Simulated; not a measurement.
Structures of equal composition on the (110) surface of silicon: Ge on all surface atoms, no caps; Ge on all atoms bonded under the surface atoms, no caps. The slabs share one bottom face, and each structure is named by its start. These are constructed structures in small cells; real faces may alloy, dewet or reconstruct in larger ones, and not all known structures of the face are among them. Slabs of about 16 Å, Fermi-Dirac smearing of 0.025 eV. Bottom of the slabs: built like the top, H on every dangling bond, free. Relaxed from the named starts with such symmetry as they have, on meshes of like density; here that symmetry holds the two top atoms of the cell at equal height, so the surface chains can't buckle, which could lower the energies and open gaps; energies extrapolated to zero smearing; spin only where a row says so; no spin-orbit coupling, no U. Brackets mark spin-polarised runs, whose order is one that fits the cell. Where a second, spin-polarised start was run, the lower counts.

The numbers are results of PBE (plane waves to 420 eV, PAW), not measurements.

Order them by energy per 1x1 cell (lowest first) at the level PBE.

Ge on all surface atoms, no caps (0.000 eV, no gap on the mesh), Ge on all atoms bonded under the surface atoms, no caps (0.452 eV, no gap on the mesh)
